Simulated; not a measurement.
Start of a relaxation of (Al,Ti)N alloy cell Al3TiN4 (rock salt start), prepared with a machine-learned potential:

```
CELL_PARAMETERS angstrom
     -4.13272     4.13521     4.13574
      4.13500    -4.11452     4.11733
      4.14411     4.12591    -4.11505
ATOMIC_POSITIONS crystal
  Al 0.99850 0.24696 0.74727
  Al 0.99712 0.50072 0.49969
  Al 0.99690 0.74923 0.25191
  Al 0.24829 0.00021 0.74611
  Al 0.98758 0.99318 0.98832
  Ti 0.25363 0.25450 0.49112
  Ti 0.25454 0.49631 0.25014
  Al 0.50229 0.75455 0.75391
  Ti 0.25398 0.75334 0.00908
  Al 0.50665 0.00187 0.50937
  Ti 0.48831 0.24634 0.24991
  Al 0.75441 0.50227 0.75382
  Al 0.50317 0.49898 0.99655
  Al 0.75348 0.75192 0.50076
  Al 0.75336 0.00097 0.25204
  Al 0.74878 0.25055 0.00111
  N  0.52081 0.75978 0.26119
  N  0.50736 0.00057 0.99282
  N  0.50751 0.25050 0.75673
  N  0.75657 0.50668 0.24956
  N  0.52454 0.52369 0.52198
  N  0.74939 0.74969 0.99940
  N  0.74994 0.00107 0.74998
  N  0.97942 0.24030 0.23858
  N  0.75799 0.25069 0.50847
  N  0.98354 0.49105 0.99265
  N  0.99392 0.74999 0.74312
  N  0.23545 0.98550 0.25005
  N  0.99374 0.99328 0.49868
  N  0.23759 0.23761 0.97643
  N  0.25044 0.50034 0.75025
  N  0.25081 0.75735 0.50899
```

Computed with PBE (plane waves to 420 eV, PAW). Scalar-relativistic, without spin–orbit coupling; the runs are not spin-polarised. Its k-point mesh 4×4×4, Fermi–Dirac width 0.05 eV.

Held fixed: nothing of the cell; free forces relaxed under 0.03 eV/Å.

Problem. What does it relax into, and how much energy is released?

Solution. The energy falls by 0.130 eV, and the end has space group P1.

```
CELL_PARAMETERS angstrom
     -4.12047     4.13474     4.15037
      4.12325    -4.10444     4.12279
      4.13706     4.12106    -4.12000
ATOMIC_POSITIONS crystal
  Al 0.99911 0.24825 0.74612
  Al 0.99730 0.50167 0.50161
  Al 0.99600 0.74795 0.25165
  Al 0.24845 0.99981 0.74555
  Al 0.98703 0.99214 0.98863
  Ti 0.25448 0.25320 0.48558
  Ti 0.25199 0.49332 0.25016
  Al 0.50091 0.75272 0.75329
  Ti 0.25632 0.75762 0.01130
  Al 0.50727 0.00182 0.51094
  Ti 0.48500 0.24293 0.24950
  Al 0.75323 0.50109 0.75291
  Al 0.50374 0.49954 0.99645
  Al 0.75396 0.75223 0.50037
  Al 0.75296 0.00068 0.25232
  Al 0.74863 0.25104 0.00058
  N  0.51411 0.75742 0.25668
  N  0.50616 0.99988 0.99299
  N  0.50504 0.24988 0.75404
  N  0.75513 0.50572 0.24995
  N  0.52281 0.52369 0.52061
  N  0.75053 0.75045 0.00094
  N  0.75134 0.00196 0.75092
  N  0.98476 0.24266 0.24272
  N  0.75397 0.24951 0.50499
  N  0.98751 0.49216 0.99263
  N  0.99783 0.75178 0.74651
  N  0.23718 0.98634 0.24945
  N  0.99488 0.99553 0.50050
  N  0.24287 0.24233 0.98499
  N  0.24952 0.49987 0.74983
  N  0.24998 0.75481 0.50531
```
